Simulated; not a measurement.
Start of a relaxation of rutile IrO2 (0 0 1) on antifluorite Mg2Si (0 0 1) (film strained to the substrate, started from cuts of the bulks and a machine-learned relaxation; slabs Mg10Si6 and Ir6O12, which can lie off the formulas), prepared with a machine-learned potential:

```xyz
34
Lattice="4.4995 0.0000 0.0235 0.0000 4.4995 -0.0109 0.9215 -0.8170 25.8209" Properties=species:S:1:pos:R:3 pbc="T T T"
Mg     2.2047     0.4541     1.8591
Mg     4.5362     2.5553     1.8936
Mg     2.2509     0.0715     8.2903
Mg     4.4953     2.3244     8.2450
Mg     4.4584     2.4275     5.0595
Mg     2.1931     0.1291     5.0385
Mg     1.9197     0.3458    14.8716
Mg     4.2825     2.6658    14.4445
Mg     4.4074     2.4067    11.4111
Mg     2.2097     0.2035    11.5537
Si     4.4441     0.2350     3.5064
Si     2.4188     2.8300     0.3335
Si     4.4701     0.1258     9.8677
Si     2.2219     2.3655     6.6707
Si     4.1179     0.4578    16.1977
Si     2.0785     2.4766    13.0284
Ir     1.7768     0.4415    18.7295
Ir     4.0066     2.6876    17.0973
O      3.0842     3.4416    18.7619
O      0.8836    -0.3555    17.0589
O      2.6967     1.1655    17.0132
O      4.9595     1.9386    18.7718
Ir     1.7537     0.4547    21.9528
Ir     4.0178     2.6977    20.3333
O      3.1154     3.5057    21.9441
O      0.8548    -0.3244    20.3217
O      2.6699     1.2325    20.3266
O      4.9141     1.9236    21.9605
Ir     1.7486     0.4760    25.2347
Ir     4.0076     2.7221    23.5385
O      3.0976    -0.9819    25.2582
O      5.3652    -0.3434    23.5714
O      2.6323     1.2721    23.5191
O      4.8499     1.8847    25.2532
```

The numbers are results of PBE (plane waves to 420 eV, PAW), not measurements. Scalar-relativistic, without spin–orbit coupling; the runs are not spin-polarised. Its k-point mesh 7×7×1, Fermi–Dirac width 0.05 eV.

Held fixed: cell quantities a, b, gamma; free forces relaxed under 0.04 eV/Å.

**Question.** What does it relax into, and how much energy is released?

**Answer.** The energy falls by 1.625 eV, and the end has space group P1.

```xyz
34
Lattice="4.4991 -0.0001 0.0597 -0.0005 4.4993 0.0455 1.1282 -0.4936 25.9493" Properties=species:S:1:pos:R:3 pbc="T T T"
Mg     2.2666     0.4436     1.9372
Mg     4.5373     2.6641     1.9899
Mg     2.1790     0.3379     8.3536
Mg     4.4317     2.5755     8.3617
Mg     4.4802     2.6299     5.2027
Mg     2.2268     0.3825     5.1598
Mg     2.0333    -1.7306    15.8205
Mg     4.2956     3.6229    14.2115
Mg     4.3666     2.4998    11.5009
Mg     2.1260     0.2683    11.6095
Si     4.4977     0.3962     3.5900
Si     2.3573     2.7589     0.2965
Si     4.4070     0.3018     9.9355
Si     2.2055     2.6109     6.7529
Si     4.3592     0.8368    16.2398
Si     2.0893     2.5116    13.1414
Ir     2.0132     0.7733    18.8760
Ir     4.2928     3.0469    17.1331
O      3.3500     3.8609    18.9089
O      1.1028     0.0880    17.1412
O      3.0019     1.4750    17.1640
O      5.1879     2.2071    18.9204
Ir     1.9646     0.7423    22.0793
Ir     4.2427     3.0148    20.4560
O      3.3530     3.8470    22.0643
O      1.0961    -0.0564    20.4364
O      2.8856     1.5830    20.4791
O      5.1102     2.1698    22.0701
Ir     1.9591     0.7459    25.5679
Ir     4.2023     2.9848    23.6356
O      3.2582    -0.7879    25.3105
O      5.5571    -0.1371    23.6650
O      2.8533     1.5945    23.5963
O      4.9430     2.0655    25.3670
```
